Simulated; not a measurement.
The structure below was relaxed with r2SCAN (plane waves to 500 eV, PAW, without spin-orbit coupling), earlier PAW set.

```yaml
crystal:
  lattice:
    - [2.70472, 0.00000, 0.00000]
    - [0.00000, 2.70472, 0.00000]
    - [0.00000, 0.00000, 2.70472]
  atoms:
    - { symbol: As, position: [0.50000, 0.50000, 0.50000] }
```

Question: Find the space group and the Wyckoff positions.

Answer: Space group Pm-3m (No. 221); a = b = c = 2.705 Å, α = β = γ = 90.00°

```tsv
atom	site	symmetry	x	y	z
As	1b	m-3m	0.5000	0.5000	0.5000
```

Stability against distortions was not tested. The cell was made from trigonal Se (P3_121) by this change: Se → As, and its chains merged into a simple cubic network on relaxation; the result is a model cell, its experimental status unchecked. This is not the structure that As has at room temperature and ambient pressure.

The program is an electronic-structure code.
